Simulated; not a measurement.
Step 2 of the relaxation of Ti on the Al site in TiAl (P4/mmm), charge 0: positions (Å) and forces (eV/Å). Computed with PBE, PAW (plane waves to 420 eV). 4×4×5 shifted k-points, no spin polarisation. The relaxation began from host sites. No random moves were made, so the site's symmetry is held.

```
36
Lattice="8.4676 0.0000 0.0000 0.0000 8.4676 0.0000 0.0000 0.0000 8.1530" Properties=species:S:1:pos:R:3:forces:R:3 pbc="T T T"
Ti     1.4066     1.4066     1.9785    0.0296    0.0296    0.1244
Ti     0.0000     0.0000     0.0000    0.0000    0.0000    0.0000
Ti     1.4066     1.4066     6.1745    0.0296    0.0296   -0.1244
Al     0.0000     0.0000     4.0765    0.0000    0.0000    0.0000
Ti     1.4246     4.2338     2.0827   -0.0817    0.0000    0.0079
Al     0.0000     2.8364     0.0000    0.0000    0.1012    0.0000
Ti     1.4246     4.2338     6.0703   -0.0817    0.0000   -0.0079
Al     0.0000     2.8187     4.0765    0.0000   -0.1161    0.0000
Ti     1.4066     7.0610     1.9785    0.0296   -0.0296    0.1244
Al     0.0000     5.6312     0.0000    0.0000   -0.1012    0.0000
Ti     1.4066     7.0610     6.1745    0.0296   -0.0296   -0.1244
Al     0.0000     5.6489     4.0765    0.0000    0.1161    0.0000
Ti     4.2338     1.4246     2.0827    0.0000   -0.0817    0.0079
Al     2.8364     0.0000     0.0000    0.1012    0.0000    0.0000
Ti     4.2338     1.4246     6.0703    0.0000   -0.0817   -0.0079
Al     2.8187     0.0000     4.0765   -0.1161    0.0000    0.0000
Ti     4.2338     4.2338     2.0343    0.0000    0.0000   -0.1885
Al     2.8180     2.8180     0.0000    0.0610    0.0610    0.0000
Ti     4.2338     4.2338     6.1187    0.0000    0.0000    0.1885
Al     2.8215     2.8215     4.0765   -0.0230   -0.0230    0.0000
Ti     4.2338     7.0430     2.0827    0.0000    0.0817    0.0079
Al     2.8180     5.6497     0.0000    0.0610   -0.0610    0.0000
Ti     4.2338     7.0430     6.0703    0.0000    0.0817   -0.0079
Al     2.8215     5.6461     4.0765   -0.0230    0.0230    0.0000
Ti     7.0610     1.4066     1.9785   -0.0296    0.0296    0.1244
Al     5.6312     0.0000     0.0000   -0.1012    0.0000    0.0000
Ti     7.0610     1.4066     6.1745   -0.0296    0.0296   -0.1244
Al     5.6489     0.0000     4.0765    0.1161    0.0000    0.0000
Ti     7.0430     4.2338     2.0827    0.0817    0.0000    0.0079
Al     5.6497     2.8180     0.0000   -0.0610    0.0610    0.0000
Ti     7.0430     4.2338     6.0703    0.0817    0.0000   -0.0079
Al     5.6461     2.8215     4.0765    0.0230   -0.0230    0.0000
Ti     7.0610     7.0610     1.9785   -0.0296   -0.0296    0.1244
Al     5.6497     5.6497     0.0000   -0.0610   -0.0610    0.0000
Ti     7.0610     7.0610     6.1745   -0.0296   -0.0296   -0.1244
Al     5.6461     5.6461     4.0765    0.0230    0.0230    0.0000
```

The cell's energy here lies 0.027 eV above the relaxed end, reached after 5 steps.
